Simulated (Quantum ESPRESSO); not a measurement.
Worked example: self-consistent single point of ZrPbO₃ (P1, 5 atoms in the cell) in Quantum ESPRESSO

Level of theory: PBEsol, GBRV 1.5 ultrasoft (PBESOL) pseudopotentials (plane waves; Quantum ESPRESSO).

The input file:

```fortran
&CONTROL
 calculation = 'scf'
 outdir = './work'
 pseudo_dir = './'
 tprnfor = .true.
 tstress = .true.
/
&SYSTEM
 ibrav = 0
 nat = 5
 ntyp = 3
 ecutwfc = 40
 ecutrho = 320
 occupations = 'smearing'
 smearing = 'fermi-dirac'
 degauss = 0.0036749
/
&ELECTRONS
 conv_thr = 1.0e-11
/
ATOMIC_SPECIES
Zr    91.2240  zr_pbesol_v1.uspp.F.UPF
Pb   207.2000  pb_pbesol_v1.uspp.F.UPF
O     15.9990  o_pbesol_v1.2.uspp.F.UPF
CELL_PARAMETERS {angstrom}
   4.2089300000     0.0000000000     0.0000000000
   0.0000000000     4.2089300000     0.0000000000
   0.0000000000     0.0000000000     4.2089300000
ATOMIC_POSITIONS {crystal}
Zr   -0.0042840000    0.0114000000    0.0040840000
Pb    0.5129360000    0.4954170000    0.5013100000
O     0.5010820000    0.0004780000    0.0037490000
O    -0.0016450000    0.4975030000   -0.0038240000
O    -0.0080900000   -0.0047980000    0.4946810000
K_POINTS {automatic}
5 5 5  0 0 0
```

Output (repeated stretches shortened):

```
     G-vector sticks info
     --------------------
     sticks:   dense  smooth     PW     G-vecs:    dense   smooth      PW
     Sum        1609     797    241                48501    17077    2777

     bravais-lattice index     =            0
     lattice parameter (alat)  =       7.9537  a.u.
     unit-cell volume          =     503.1665 (a.u.)^3
     number of atoms/cell      =            5
     number of atomic types    =            3
     number of electrons       =        44.00
     number of Kohn-Sham states=           26
     kinetic-energy cutoff     =      40.0000  Ry
     charge density cutoff     =     320.0000  Ry
     scf convergence threshold =      1.0E-11
     mixing beta               =       0.7000
     number of iterations used =            8  plain     mixing
     Exchange-correlation= SLA  PW   PSX  PSC
                           (   1   4  10   8   0   0   0)

     crystal axes: (cart. coord. in units of alat)
               a(1) = (   1.000000   0.000000   0.000000 )
               a(2) = (   0.000000   1.000000   0.000000 )
               a(3) = (   0.000000   0.000000   1.000000 )

     reciprocal axes: (cart. coord. in units 2 pi/alat)
               b(1) = (  1.000000  0.000000  0.000000 )
               b(2) = (  0.000000  1.000000  0.000000 )
               b(3) = (  0.000000  0.000000  1.000000 )

     ./zr_pbesol_v1.uspp.F.UPF
     Pseudo is Ultrasoft + core correction, Zval = 12.0
     Using radial grid of  887 points,  6 beta functions with:
     Q(r) pseudized with  6 coefficients,  rinner =    1.200   1.200   1.200
                                                       1.200   1.200

     ./pb_pbesol_v1.uspp.F.UPF
     Pseudo is Ultrasoft + core correction, Zval = 14.0
     Using radial grid of  899 points,  6 beta functions with:
     Q(r) pseudized with  6 coefficients,  rinner =    1.000   1.000   1.000
                                                       1.000   1.000

     ./o_pbesol_v1.2.uspp.F.UPF
     Pseudo is Ultrasoft + core correction, Zval =  6.0
     Using radial grid of  737 points,  5 beta functions with:
     Q(r) pseudized with  8 coefficients,  rinner =    0.900   0.900   0.900
                                                       0.900   0.900

     atomic species   valence    mass     pseudopotential
     Zr               12.00    91.22400     Zr( 1.00)
     Pb               14.00   207.20000     Pb( 1.00)
     O                 6.00    15.99900     O ( 1.00)

     No symmetry found

   Cartesian axes

     site n.     atom                  positions (alat units)
         1        Zr     tau(   1) = (  -0.0042840   0.0114000   0.0040840  )
         2        Pb     tau(   2) = (   0.5129360   0.4954170   0.5013100  )
         3        O      tau(   3) = (   0.5010820   0.0004780   0.0037490  )
         4        O      tau(   4) = (  -0.0016450   0.4975030  -0.0038240  )
         5        O      tau(   5) = (  -0.0080900  -0.0047980   0.4946810  )

     number of k points=    63  Fermi-Dirac smearing, width (Ry)=  0.0037
                       cart. coord. in units 2pi/alat
        k(    1) = (   0.0000000   0.0000000   0.0000000), wk =   0.0160000
        k(    2) = (   0.0000000   0.0000000   0.2000000), wk =   0.0320000
        k(    3) = (   0.0000000   0.0000000   0.4000000), wk =   0.0320000
   [... 60 lines left out ...]

     Dense  grid:    48501 G-vectors     FFT dimensions: (  45,  45,  45)

     Smooth grid:    17077 G-vectors     FFT dimensions: (  36,  36,  36)

     Initial potential from superposition of free atoms

     starting charge      43.9959, renormalised to      44.0000

     negative rho (up, down):  7.694E-02 0.000E+00

     Self-consistent Calculation

     iteration #  1     ecut=    40.00 Ry     beta= 0.70
     Davidson diagonalization with overlap
     ethr =  1.00E-02,  avg # of iterations =  2.0

     negative rho (up, down):  7.768E-02 0.000E+00

     total energy              =    -359.20664689 Ry
     estimated scf accuracy    <       1.85259493 Ry

     iteration #  2     ecut=    40.00 Ry     beta= 0.70
     Davidson diagonalization with overlap
     ethr =  4.21E-03,  avg # of iterations =  4.0

     negative rho (up, down):  7.867E-02 0.000E+00

     total energy              =    -358.79960243 Ry
     estimated scf accuracy    <       6.82860900 Ry

     iteration #  3     ecut=    40.00 Ry     beta= 0.70
     Davidson diagonalization with overlap
     ethr =  4.21E-03,  avg # of iterations =  3.0

     negative rho (up, down):  7.885E-02 0.000E+00

     total energy              =    -360.16846937 Ry
     estimated scf accuracy    <       0.07294435 Ry

   [... 9 blocks of this kind left out ...]

     iteration # 13     ecut=    40.00 Ry     beta= 0.70
     Davidson diagonalization with overlap
     ethr =  1.88E-12,  avg # of iterations =  5.7

     negative rho (up, down):  8.011E-02 0.000E+00

     total energy              =    -360.16765759 Ry
     estimated scf accuracy    <          4.6E-11 Ry

     iteration # 14     ecut=    40.00 Ry     beta= 0.70
     Davidson diagonalization with overlap
     ethr =  1.04E-13,  avg # of iterations =  5.9

     negative rho (up, down):  8.011E-02 0.000E+00

     End of self-consistent calculation

          k = 0.0000 0.0000 0.0000 (  2109 PWs)   bands (ev):

   -37.9101 -16.1046 -16.0932 -16.0871  -7.4380  -7.0993  -7.0921  -6.6612
    -6.6598  -6.6589  -6.4409  -6.4368   2.7647   6.6291   6.6344   6.6394
     8.1221   8.1310   8.1446   8.6016   8.6267   8.6389  12.6870  12.7251
    12.7576  15.2054

          k = 0.0000 0.0000 0.2000 (  2140 PWs)   bands (ev):

   -37.9092 -16.1767 -16.1017 -16.0851  -7.3081  -7.0368  -6.9451  -6.6667
    -6.6648  -6.6592  -6.4987  -6.3518   2.4955   6.6137   6.6799   6.7063
     7.8500   7.8832   8.0575   8.0816   8.5828   8.5910  12.7397  13.3293
    13.3581  13.6333

   [... 61 blocks of this kind left out ...]

     the Fermi energy is    10.2200 ev

!    total energy              =    -360.16765759 Ry
     estimated scf accuracy    <          2.6E-12 Ry
     smearing contrib. (-TS)   =      -0.00000000 Ry
     internal energy E=F+TS    =    -360.16765759 Ry

     The total energy is F=E-TS. E is the sum of the following terms:
     one-electron contribution =     -69.74678856 Ry
     hartree contribution      =      63.30932701 Ry
     xc contribution           =    -102.25735714 Ry
     ewald contribution        =    -251.47283890 Ry

     convergence has been achieved in  14 iterations

     negative rho (up, down):  8.011E-02 0.000E+00

     Forces acting on atoms (cartesian axes, Ry/au):

     atom    1 type  1   force =     0.00981819   -0.01705769   -0.00835035
     atom    2 type  2   force =     0.00442638    0.00397784    0.00101763
     atom    3 type  3   force =    -0.00895067    0.00056886   -0.00356855
     atom    4 type  3   force =    -0.00297891    0.01139814   -0.00277358
     atom    5 type  3   force =    -0.00231499    0.00111286    0.01367485

     Total force =     0.030443     Total SCF correction =     0.000003

     negative rho (up, down):  8.011E-02 0.000E+00
          total   stress  (Ry/bohr**3)                   (kbar)     P=      -70.67
  -0.00048907  -0.00000252   0.00000213          -71.94       -0.37        0.31
  -0.00000252  -0.00046765  -0.00000213           -0.37      -68.79       -0.31
   0.00000213  -0.00000213  -0.00048459            0.31       -0.31      -71.29

   JOB DONE.
```

The run converged in 14 iterations.

The starting cell comes from a database of computed structures (which also holds hypothetical and non-ambient phases and stackings), without a prior relaxation at this level. Its atoms were displaced at random from the sites of space group no. 221. With a pressure of about -7 GPa the cell is away from its equilibrium volume at this level.

Cost on one core of a shared machine: roughly 3 min.
